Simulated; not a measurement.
Consider SiSe2 (space group Ibam, No. 72; made of chains).

SiSe$_{2}$ is taken in the orthorhombic space group Ibam (No. 72), Pearson symbol oI12. Lattice parameters: a = 6.617 Å, b = 11.272 Å, c = 5.933 Å, α = 90.00°, β = 90.00°, γ = 90.00°. Se on 8j is coordinated by 2 Si at 2.302 Å (bent). Si on 4a sees 4 Se at 2.302 Å (tetrahedral). (Neighbours: up to the widest gap in distance over summed covalent radii, below 1.35, at either atom.)
(The calculation used a cell of 6 atoms; values per cell refer to that cell.)

The values are results of PBE, no spin-orbit coupling, earlier PAW set, not measurements.

Before the change:

| Item | Result |
|---|---|
| Band gap | 2.21 eV |
| Gap character | indirect, Σ₀–Γ (13 % along) → k = (3/8, 3/8, -3/8) in the run's primitive reciprocal basis |

It is then changed as follows: full substitution Si → Pb, then cell and atoms are relaxed.

Tabulated Pauling electronegativity and covalent radius: Si 1.90, 1.11 Å; Pb 2.33, 1.46 Å.

### Question
What happens to the band gap?

### Answer
The band gap decreases by 1.84 eV, from 2.21 eV to 0.37 eV.

### Question
Estimate the effect on the gap character.

### Answer
The gap character changes from indirect, Σ₀–Γ (13 % along) → k = (3/8, 3/8, -3/8) in the run's primitive reciprocal basis to indirect, Γ → X.

### Question
Predict the new valence-band top at Γ.

### Answer
The valence-band top at Γ (three highest levels, from the VBM) is 0.00, -0.07, -0.72 eV.

Spin-orbit coupling, missing from the scalar runs, can matter with Pb. Stability against distortions was not tested. As relaxed here, PbSe2 is a hypothetical phase, not in the database extracts checked. No dispersion term is included, though the crystal is made of layers, chains or molecules, so its spacings can come out too wide.
